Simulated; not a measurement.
# A computed series for SiO2: response to strain

The reference is SiO2 in the rutile structure (space group P4_2/mnm, No. 136; a = 4.195 Å, c = 2.678 Å). Axes: x, y, z lie along a, b, c of the conventional cell.

Strains are applied to the relaxed cell with a and b held fixed, and any free atomic positions relax.

Level of theory: PBEsol (PAW, no SOC).

Candidates:
(a) uniaxial strain ε_zz = +1.20 %
(b) uniaxial strain ε_zz = +1.80 %
(c) uniaxial strain ε_zz = +0.60 %
(d) uniaxial strain ε_zz = +3.00 %

Notes on the quantities. energy relative to the base: free energy F.

Task: Estimate the energy of each relative to the base, in meV/atom, and list them highest first.

Result: (d) uniaxial strain ε_zz = +3.00 % (+15 meV/atom), (b) uniaxial strain ε_zz = +1.80 % (+5.4 meV/atom), (a) uniaxial strain ε_zz = +1.20 % (+2.4 meV/atom), (c) uniaxial strain ε_zz = +0.60 % (+0.6 meV/atom)

Stability against distortions was not tested.
